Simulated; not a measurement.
## PbTiO3: pressure series

The parent structure is PbTiO3 in the cubic perovskite structure (space group Pm-3m, No. 221).

```xyz
5
Lattice="3.9355 0.0000 0.0000 0.0000 3.9355 0.0000 0.0000 0.0000 3.9355" Properties=species:S:1:pos:R:3 pbc="T T T"
Pb     0.0000     0.0000     0.0000
Ti     1.9678     1.9678     1.9678
O      0.0000     1.9678     1.9678
O      1.9678     1.9678     0.0000
O      1.9678     0.0000     1.9678
```

Cell and atoms are relaxed at each pressure.

The values are results of r2SCAN, PAW, 500 eV (without spin-orbit coupling), earlier PAW set, not measurements.

Notes on the quantities. enthalpy: H = E + PV relative to the base's energy.

```tsv
case	band gap	lattice parameter a	width of the top valence band	enthalpy
base	1.93 eV	3.936 Å	1.31 eV	–
pressure −2 GPa	1.94 eV	3.949 Å	1.27 eV	-0.15 eV/atom
pressure −1 GPa	1.93 eV	3.942 Å	1.29 eV	-0.08 eV/atom
pressure 1.8 GPa	1.92 eV	3.924 Å	1.34 eV	+0.14 eV/atom
pressure 4.2 GPa	1.90 eV	3.908 Å	1.38 eV	+0.32 eV/atom
pressure 9 GPa	1.87 eV	3.880 Å	1.46 eV	+0.67 eV/atom
pressure 18 GPa	1.80 eV	3.834 Å	1.59 eV	+1.31 eV/atom
pressure 30 GPa	1.71 eV	3.782 Å	1.76 eV	+2.14 eV/atom
pressure 45 GPa	1.58 eV	3.727 Å	1.94 eV	+3.13 eV/atom
pressure 60 GPa	1.46 eV	3.681 Å	2.10 eV	+4.08 eV/atom
```

With Pb present, leaving out spin-orbit coupling can change the band edges. Load acts through the strain it causes; cell and atoms are relaxed under it. Stability against distortions was not tested. Competing high-pressure phases were not computed. The final runs are not spin-polarised. Many cubic perovskites are stable only at high temperature; tilts and polar distortions were not tested. This is not the structure that PbTiO3 has at room temperature and ambient pressure.
